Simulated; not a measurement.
Starting structure for a constructed model of the (111)B surface of 3C silicon carbide, C-terminated, 2x2 C adatom at H3 (bottom of the slab: 4 H on 4 bottom sites).

```xyz
37
Lattice="6.1943 0.0000 0.0000 -3.0971 5.3644 0.0000 0.0000 0.0000 27.0000" Properties=species:S:1:pos:R:3 pbc="T T T"
Si     1.5486     0.8941     9.6835
Si     4.6457     0.8941     9.6835
Si     0.0000     3.5763     9.6835
Si     3.0971     3.5763     9.6835
C      0.0000     1.7881    10.3157
C      3.0971     1.7881    10.3157
C     -1.5486     4.4703    10.3157
C      1.5486     4.4703    10.3157
Si     0.0000     1.7881    12.2123
Si     3.0971     1.7881    12.2123
Si    -1.5486     4.4703    12.2123
Si     1.5486     4.4703    12.2123
C      0.0000     0.0000    12.8445
C      3.0971     0.0000    12.8445
C     -1.5486     2.6822    12.8445
C      1.5486     2.6822    12.8445
Si     0.0000     0.0000    14.7411
Si     3.0971     0.0000    14.7411
Si    -1.5486     2.6822    14.7411
Si     1.5486     2.6822    14.7411
C      1.5486     0.8941    15.3733
C      4.6457     0.8941    15.3733
C      0.0000     3.5763    15.3733
C      3.0971     3.5763    15.3733
Si     1.5486     0.8941    17.2699
Si     4.6457     0.8941    17.2699
Si     0.0000     3.5763    17.2699
Si     3.0971     3.5763    17.2699
C      0.0000     1.7881    17.9021
C      3.0971     1.7881    17.9021
C     -1.5486     4.4703    17.9021
C      1.5486     4.4703    17.9021
H      1.5486     0.8941     8.2035
H      4.6457     0.8941     8.2035
H      0.0000     3.5763     8.2035
H      3.0971     3.5763     8.2035
C     -1.5486     2.6822    18.7965
```

Method: PBE (plane waves to 420 eV, PAW).

Slab: 37 atoms, 10.6 Å thick at the start with caps and adatoms (thin: gaps and levels are the slab's own); k 5x5x1, smearing 0.025 eV, dipole-corrected; 8 atoms held, the rest relaxed; start symmetry kept, larger cells not searched; no spin, no spin-orbit, no U. Held atoms (counted from 1): 1, 2, 3, 4, 5, 6, 7, 8.

Task: Which atoms move most when this structure relaxes, how far, and what energy is gained?

Result: the energy falls by 3.19 eV. In PBE it is, or lies within 0.01 eV a 1x1 cell of, the lowest of the 3 structures of its composition computed so far; subsurface sites and larger cells were not tried. Moves over a fifth of the largest (Å, atoms counted from 1):

```csv
atom,Δx,Δy,Δz
C37,0.00,0.00,-0.43
Si25,0.00,0.00,0.37
C29,-0.24,0.14,0.02
C30,0.24,0.14,0.02
C31,0.00,-0.28,0.02
C21,0.00,0.00,0.19
Si26,0.00,-0.11,-0.10
Si27,0.10,0.06,-0.10
Si28,-0.10,0.06,-0.10
C32,0.00,0.00,-0.13
```

Path of the relaxation:

```csv
step,E − E_final (eV)
1,3.187
2,1.481
3,0.293
4,0.251
5,0.017
7,0.000
8,0.000
9,0.000
```
